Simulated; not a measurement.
Start of a relaxation of NiGe (0 0 1) on Si0.875Ge0.125, ordered (0 0 1), half a monolayer of S at both interfaces (film strained to the substrate, started from cuts of the bulks and a machine-learned relaxation; slabs Ge4Si40 and Ni18Ge24S4, which can lie off the formulas), prepared with a machine-learned potential:

```xyz
90
Lattice="5.5003 0.0000 0.0065 5.5003 11.0007 -0.0260 0.0363 3.5774 29.4232" Properties=species:S:1:pos:R:3 pbc="T T T"
Ge     5.2913    10.9884     4.5770
Ge     5.3046     5.4820     4.5857
Si     2.5397     2.7217     4.6559
Si     8.0599     8.2393     4.6722
Si     4.3970     0.8036     0.7189
Si     4.4862     6.3582     0.7553
Si     6.1983     4.5940     0.6704
Si     6.1553    10.0866     0.4930
Si     8.0011    10.9273     1.8168
Si     2.5663     5.4724     1.8532
Si     5.3008     2.7086     1.8313
Si     5.3419     8.2730     1.8449
Si     1.2452     1.4145     3.1993
Si     6.7745     6.9476     3.2080
Si     3.8565     4.0084     3.2102
Si     9.3466     9.5285     3.2017
Ge     5.2812    10.9978    10.1158
Ge     5.2853     5.4947    10.1290
Si     2.5334     2.7453    10.1116
Si     8.0353     8.2449    10.0988
Si     3.9073     1.3661     6.0220
Si     3.9225     6.8616     6.0088
Si     6.6738     4.1054     6.0096
Si     6.6703     9.6109     6.0040
Si     8.0367    10.9928     7.3593
Si     2.5403     5.4894     7.3633
Si     5.2880     2.7434     7.3751
Si     5.2902     8.2420     7.3636
Si     1.1741     1.3851     8.7394
Si     6.6779     6.8841     8.7267
Si     3.8939     4.1028     8.7329
Si     9.3943     9.6038     8.7243
Si     9.3680    12.4059    11.5062
Si     3.8734     6.9048    11.5086
Si     1.1869     4.0871    11.5176
Si     6.6890     9.5894    11.5033
Si     8.0139    11.0041    12.8581
Si     2.5219     5.5051    12.8600
Si     5.2739     2.7508    12.8794
Si     5.2766     8.2568    12.8559
Si     6.5066    12.2493    14.1639
Si     6.5293     6.7675    14.1731
Si     4.0089     4.2491    14.1801
Si     4.0146     9.7541    14.1547
Ni     4.0011     5.8952    19.2441
Ni     4.0054     9.5513    19.2010
Ni     9.4477    13.2259    19.2557
Ni     6.6192     5.8763    19.9824
Ni     6.6305     9.5665    19.9843
Ni     6.6269    13.2341    19.9872
Ge     4.8596     5.8661    21.5282
Ge     4.8573     9.5801    21.5205
Ge    10.3764    13.2411    21.5554
Ge     8.2623     7.7209    20.2929
Ge     8.2421    11.3917    20.3238
Ge     2.7416     4.0657    20.3505
Ge     5.5131     7.7251    18.6970
Ge     5.4721    11.4119    18.7525
Ge     5.4643     4.0335    18.7565
Ge     2.1566     5.8264    17.8791
Ge     7.6495     9.6068    17.8711
Ge     2.1255     2.2277    17.8730
Ni     3.8445     5.8845    24.7202
Ni     3.8499     9.5730    24.6314
Ni     9.3035    13.2362    24.8239
Ni     3.7258     7.7109    22.6172
Ni     9.2438    11.4269    22.6674
Ni     3.7437     4.0519    22.7062
Ni     6.5191     7.7228    21.9091
Ni     6.5060    11.4195    21.9766
Ni     1.0152     4.0553    22.0142
Ni     6.6108     5.8586    25.4004
Ni     6.6368     9.5580    25.2857
Ni     6.5841    13.2594    25.4979
Ge     4.9071     6.3984    26.8677
Ge     4.9121     9.0426    26.7271
Ge    10.3201    13.1036    26.9579
Ge     2.5896     7.7329    25.8795
Ge     8.0473    11.3903    25.7817
Ge     2.6250     4.0816    25.8832
Ge     5.5051     7.6908    24.1164
Ge     5.4320    11.4171    24.3013
Ge     5.4413     4.0523    24.3415
Ge     2.1155     5.8991    23.1253
Ge     7.6329     9.5658    23.0414
Ge     7.6027    13.2320    23.1624
S      5.2615     5.5178    15.4257
S     10.7382    11.0159    15.4417
S      9.4769    10.7096    28.2245
S      3.4918     5.0825    28.3580
```

Calculation: PBE (plane waves to 420 eV, PAW). No spin–orbit coupling; the runs are not spin-polarised. Its k-point mesh 5×3×1, Fermi–Dirac width 0.05 eV.

Held fixed: cell quantities a, b, gamma; free forces relaxed under 0.04 eV/Å.

What does it relax into, and how much energy is released?

The energy falls by 6.134 eV, and the end has space group P1.

```xyz
90
Lattice="5.4999 0.0005 -0.0688 5.5012 10.9996 0.1201 -0.3645 4.1656 28.2546" Properties=species:S:1:pos:R:3 pbc="T T T"
Ge     5.0129    11.1562     4.5922
Ge     5.0254     5.6455     4.4931
Si     2.2839     2.8840     4.6283
Si     7.7888     8.3820     4.7290
Si     4.1107     1.0069     0.6623
Si     4.1959     6.6009     0.8099
Si     5.8574     4.8675     0.5800
Si     5.7823    10.2632     0.5253
Si     7.6841    11.1028     1.8491
Si     2.2347     5.7050     1.8491
Si     5.0197     2.9409     1.7600
Si     5.0256     8.4953     1.9532
Si     0.9735     1.5986     3.1463
Si     6.4990     7.1368     3.2299
Si     3.5636     4.2114     3.1581
Si     9.0157     9.7025     3.2458
Ge     5.1417    11.0209    10.1779
Ge     5.0439     5.5675    10.0705
Si     2.3397     2.7977    10.0587
Si     7.8613     8.3036    10.1220
Si     3.6819     1.4952     5.9207
Si     3.6937     6.9738     6.0386
Si     6.4053     4.2439     5.9172
Si     6.4018     9.7568     6.0350
Si     7.8245    11.0928     7.3863
Si     2.2928     5.5937     7.3599
Si     5.0622     2.8473     7.2933
Si     5.0704     8.3442     7.3962
Si     0.9917     1.4571     8.6620
Si     6.4797     6.9741     8.7199
Si     3.6546     4.1824     8.6700
Si     9.1907     9.6705     8.7208
Si     9.2691    12.4327    11.4850
Si     3.7028     6.9298    11.5683
Si     0.9324     4.1106    11.4450
Si     6.5549     9.6218    11.5871
Si     7.9773    11.0638    12.8725
Si     2.2954     5.4407    12.7994
Si     5.1160     2.7400    12.8024
Si     5.1714     8.2294    12.9491
Si     6.6621    12.4541    14.2844
Si     6.3681     6.6001    14.2376
Si     3.5307     3.9456    14.1211
Si     3.9583     9.7677    14.2829
Ni     3.5279     6.5521    18.1550
Ni     3.5874    10.2036    18.3836
Ni     9.1371    13.6790    18.0259
Ni     6.3030     6.3780    18.5831
Ni     6.3052    10.0862    18.9357
Ni     6.4008    13.9236    18.2904
Ge     4.6159     6.4187    20.3315
Ge     4.5965    10.1189    20.5569
Ge    10.2048    13.7555    20.2556
Ge     7.9905     8.3086    19.3216
Ge     7.8541    12.0219    19.2377
Ge     2.5124     4.5533    19.1187
Ge     5.2031     8.3652    17.6553
Ge     5.1903    11.8739    17.7347
Ge     4.9688     4.7045    17.4858
Ge     1.7865     7.0383    16.5178
Ge     8.3715     9.2232    16.3328
Ge     2.3298     2.7046    15.9659
Ni     3.6422     6.2114    23.6468
Ni     3.6652    10.0679    23.5476
Ni     9.2053    13.8312    24.0378
Ni     3.4793     8.1928    21.6441
Ni     9.0665    12.0202    21.5721
Ni     3.5652     4.5280    21.4562
Ni     6.2214     8.1961    20.8351
Ni     6.2801    11.9726    21.0184
Ni     0.7872     4.5545    20.7789
Ni     6.3763     6.3694    24.1793
Ni     6.4682     9.9341    24.3189
Ni     6.4851    13.6479    24.4915
Ge     4.6796     6.9028    25.8011
Ge     5.3767     9.3510    26.3321
Ge    10.5500    13.6274    26.2483
Ge     2.6096     8.1758    24.5807
Ge     7.9816    11.7902    24.7156
Ge     2.3561     4.5556    24.9133
Ge     5.3021     8.2189    23.0931
Ge     5.2580    11.8959    23.3379
Ge     5.3288     4.4844    23.0789
Ge     1.8942     6.3371    22.0059
Ge     7.3580    10.0779    21.9908
Ge     7.4572    13.7770    22.1910
S      4.6513     5.5267    15.1426
S     11.0756    10.8778    15.2738
S      9.4247    11.3836    26.8466
S      2.9116     5.8765    27.0468
```
